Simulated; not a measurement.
Abridged output:

```
Pseudopotential: H, paw, valence charge 1
Pseudopotential: Rb, paw, valence charge 9
Pseudopotential: Sc, paw, valence charge 11
Pseudopotential: F, paw, valence charge 7
Crystal: 10 atoms, lattice volume = 141.385 Å³
Basis set: ecut = 420 eV, 2737 PW (Γ), exchange–correlation on 90×90×90 points (8 copies of the dense FFT grid, shifted against one another)
Bands: 46, of which v1, the nominal top of the filled ones, is band 36 counted from 1 (35 counted from 0)
Symmetry: 16 space group operations
k-points: 75 of 729
Functional: x = pbesol(κ = 0.804, μ = 0.12345679012345678), c = pbesol(β = 0.046)
SCF iter   1: F=—  HF=-13374.718810 eV  |F-HF|=—  |Δ(HF+E_count)|=         —  Δρ=1.35e-2  dr2=1.66e-1  ethr=1.77e-3  ⟨swp⟩=6.3  Hψ=15229  notcnv=0  defer=29
SCF iter   2: F=—  HF=-13374.677183 eV  |F-HF|=—  |Δ(HF+E_count)|=   4.16e-2  Δρ=3.51e-3  dr2=1.14e-2  ethr=2.30e-4  ⟨swp⟩=2.0  Hψ=6469  notcnv=0  defer=450
SCF 1 converged in 9 iterations: F = -13374.675472 eV  dr2 = 1.03e-10
SCF converged after 9 iterations
Free energy (F): -13374.675472 eV
Internal energy: -13374.675472 eV  (E = F + TS)
E sigma→0 (E₀):  -13374.675472 eV
Fermi energy:    5.418286 eV
--- Forces (eV/Å), atoms counted from 1 ---
  atom   1  H     -0.00000000     0.00000000    -0.00000000
  atom   2  Rb    -0.00000000     0.00000000     0.00000000
  atom   3  Rb     0.00000000     0.00000000     0.00000000
  atom   4  Sc    -0.00000000     0.00000000     0.00000000
  atom   5  F      0.00001010     0.00001010     0.00000000
  atom   6  F     -0.00001010    -0.00001010     0.00000000
  atom   7  F     -0.00001010     0.00001010     0.00000000
  atom   8  F      0.00001010    -0.00001010    -0.00000000
  atom   9  F      0.00000000    -0.00000000     0.00137013
  atom  10  F     -0.00000000    -0.00000000    -0.00137013
--- Stress (GPa, compression-positive) ---
       -0.007733       0.000000      -0.000000
        0.000000      -0.007733       0.000000
        0.000000      -0.000000       0.008675
  P = ⅓ Tr σ = -0.0023 GPa (-0.023 kbar)
```

### Question
What was computed, and what are the main results?

### Answer
Rb2ScHF6, 10 atoms in the cell, with PBEsol, without spin-orbit coupling. The last SCF converged to F = -13374.675472 eV, or -1337.4675 eV per atom, at a pressure of 0.00 GPa. The total energy compares only with runs of the same code, potentials and settings.

Whether these cells are dynamically stable was not tested. The final runs are not spin-polarised. The cell was made from KRb2ScF6 by this change: K → H; the result is a hypothetical phase, not in the database extracts checked. Rb2ScHF6 (to I4/mmm) changed shape or symmetry markedly on relaxing and may have left the parent's structure type.
